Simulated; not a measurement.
## A computed series for Ge: pressure series

Take Ge in the diamond structure (space group Fd-3m, No. 227; a = 5.700 Å) as the base.

Cell and atoms are relaxed at each pressure.

All numbers come from an electronic-structure code, PBE-D3(BJ), PAW, cutoff 420 eV, scalar-relativistic without spin-orbit coupling.

Notes on the quantities. enthalpy: H = E + PV relative to the base's energy.

```json
[
 {"variant": "base", "density": "5.21 g/cm³", "enthalpy": "–"},
 {"variant": "P = −2 GPa", "density": "5.03 g/cm³", "enthalpy": "-0.29 eV/atom"},
 {"variant": "P = −1 GPa", "density": "___", "enthalpy": "___"},
 {"variant": "P = 0.3 GPa", "density": "5.24 g/cm³", "enthalpy": "+0.04 eV/atom"},
 {"variant": "P = 0.7 GPa", "density": "5.27 g/cm³", "enthalpy": "+0.10 eV/atom"},
 {"variant": "P = 1.5 GPa", "density": "5.33 g/cm³", "enthalpy": "+0.21 eV/atom"},
 {"variant": "P = 3 GPa", "density": "5.44 g/cm³", "enthalpy": "+0.42 eV/atom"},
 {"variant": "P = 5 GPa", "density": "5.57 g/cm³", "enthalpy": "+0.70 eV/atom"},
 {"variant": "P = 7.5 GPa", "density": "5.72 g/cm³", "enthalpy": "+1.03 eV/atom"},
 {"variant": "P = 10 GPa", "density": "5.86 g/cm³", "enthalpy": "+1.36 eV/atom"}
]
```

**Question.** Complete the table.

**Answer.** 
- P = −1 GPa, density: 5.13 g/cm³
- P = −1 GPa, enthalpy: -0.15 eV/atom

Each relaxation kept the symmetry of its starting cell; stability was not tested. The base started in C2/m and relaxed to Fd-3m at this level.
